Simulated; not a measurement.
GaAs under a change: x(Al) = 0.25, 8 atoms, Cm

Start from GaAs in the zinc blende structure (space group F-43m, No. 216; a = 5.659 Å).

The other end (x = 1) is AlAs in the zinc blende structure (space group F-43m, No. 216): 22.84 Å³/atom, gap 1.34 eV (indirect, with the conduction-band minimum near X).

The change: a fraction x = 0.25 of the Ga sites is given to Al, ordered in a cell of 8 atoms (starting symmetry Cm) and fully relaxed.

Method: PBEsol, without spin-orbit coupling, earlier PAW set. Γ-centred 9×9×5 mesh, Fermi–Dirac width 0.05 eV, for the changed cell.

```tsv
quantity	base	changed	shift
volume per atom	22.66 Å³	22.71 Å³	+0.055 Å³
density	5.30 g/cm³	4.90 g/cm³	-0.40 g/cm³
band gap	0.42 eV	0.68 eV	+0.26 eV
gap character (in this cell's own zone, which can be folded)	direct at Γ	direct at Γ	–
valence-band top at Γ (three highest levels, from the VBM)	0.00, 0.00, 0.00 eV	0.00, -0.01, -0.01 eV	–
mixing energy	–	+3 meV/atom	–
deviation of the volume from the linear (Vegard-type) interpolation	–	0.0 %	–
apparent bowing parameter b of this ordering (between a direct and an indirect gap, so not the bowing of one band edge), from Eg = [1−x] Eg[0] + x Eg[1] − b x [1−x]	–	-0.2 eV	–
mean first-shell distances	–	Ga–As 2.452 Å (end compound 2.451 Å), Al–As 2.453 Å (end compound 2.457 Å)	–
```

Each cell is one ordered arrangement of few atoms, which overstates ordering effects compared with a random alloy. The mixing energy is no larger than the shifts in energy per atom between k-meshes, so neither its size nor its sign is settled. Whether these cells are dynamically stable was not tested. Labels are those of the standard path for the cell's own space group.
